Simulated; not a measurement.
Response to strain in SiC

Start from SiC in the zinc blende structure (space group F-43m, No. 216).

Space group F-43m (No. 216); a = b = c = 4.3563 Å, α = β = γ = 90.00°

```tsv
atom	site	symmetry	x	y	z
Si	4a	-43m	0.0000	0.0000	0.0000
C	4d	-43m	0.7500	0.7500	0.7500
```
(The calculation used a cell of 2 atoms; values per cell refer to that cell.)

Strains are applied to the cell and any free atomic positions relax.

Computed with r2SCAN/PAW, no spin-orbit coupling.

```tsv
case	band gap	electron mass	pressure
base	1.71 eV	0.64 mₑ along k, 0.23 mₑ across (at X)	0.00 GPa
isotropic strain −3.00 %	1.65 eV	0.62 mₑ along k, 0.22 mₑ across (at X)	24.75 GPa
isotropic strain −2.50 %	(withheld)	0.62 mₑ along k, 0.22 mₑ across (at X)	19.98 GPa
isotropic strain −2.00 %	1.67 eV	0.62 mₑ along k, 0.22 mₑ across (at X)	15.48 GPa
isotropic strain −1.50 %	1.68 eV	0.63 mₑ along k, 0.22 mₑ across (at X)	11.25 GPa
isotropic strain −1.00 %	1.69 eV	0.63 mₑ along k, 0.22 mₑ across (at X)	7.26 GPa
isotropic strain −0.50 %	(withheld)	0.64 mₑ along k, 0.22 mₑ across (at X)	3.52 GPa
```

Q: Complete the table.

A: 
- isotropic strain −2.50 %, band gap: 1.66 eV
- isotropic strain −0.50 %, band gap: 1.70 eV

Masses are band curvatures over ±0.01 Å⁻¹ around the edge. Along k means along the line from Γ to the band edge. Whether these cells are dynamically stable was not tested.
